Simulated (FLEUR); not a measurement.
**A short convergence ladder for C (R-3m, 2 atoms in the cell)**

```xyz
2
Lattice="0.0000 1.7924 1.7924 1.7924 0.0000 1.7924 1.7924 1.7924 0.0000" Properties=species:S:1:pos:R:3 pbc="T T T"
C      0.0289     0.0289     0.0289
C      0.8962     0.8962     0.8962
```

Base method: PBE, all-electron FLAPW (FLEUR), scalar-relativistic valence run with FLEUR.

Base settings: Kmax = 4.5 1/bohr; GmaxXC = 18 1/bohr; xcFunctional = pbe; jspins = 1; l_soc = F; mode = hist; fermiSmearingEnergy = 0.00036749 Htr; mesh (inpgen div1-3) = 8 8 8; inpgen gamma flag = true; Gmax = 18 1/bohr.

**The width of Fermi-Dirac smearing**

The mesh stays at the base's, so the ladder's end is converged at best in this setting alone.

The crystal is diamond with one atom slightly displaced. It has a wide gap, so narrow widths leave the bands fully filled or empty and the energies stop changing; in a metal, narrow widths would need finer meshes.

Only energies are tabulated.

```tsv
fermiSmearingEnergy	free energy less the last step's (meV/atom)	energy extrapolated to zero width less the last step's (meV/atom)
0.0367493 Htr	-29.65	38.63
0.0183747 Htr	-0.67	1.31
0.00734986 Htr	0.00	0.00
0.00367493 Htr	0.00	0.00
0.00073499 Htr	0.00	0.00
```

Widest fermiSmearingEnergy that holds the energy extrapolated to zero width within 1 meV/atom of the last step, with all finer ones: 0.00734986 Htr; the step before is off by 1.3 meV/atom.

Widest fermiSmearingEnergy that holds the free energy within 2 meV/atom of the last step, with all finer ones: 0.0183747 Htr; the step before is off by 30 meV/atom.

On the base run: the starting cell has typed, rounded lattice constants, without a prior relaxation at this level. Its lattice was rescaled by up to half a per cent. One atom was moved a little off its site on purpose. Values depend on the basis (sphere radii, cutoffs, local orbitals), which need not be converged. In the base run, forces exceed 1 eV/Å.
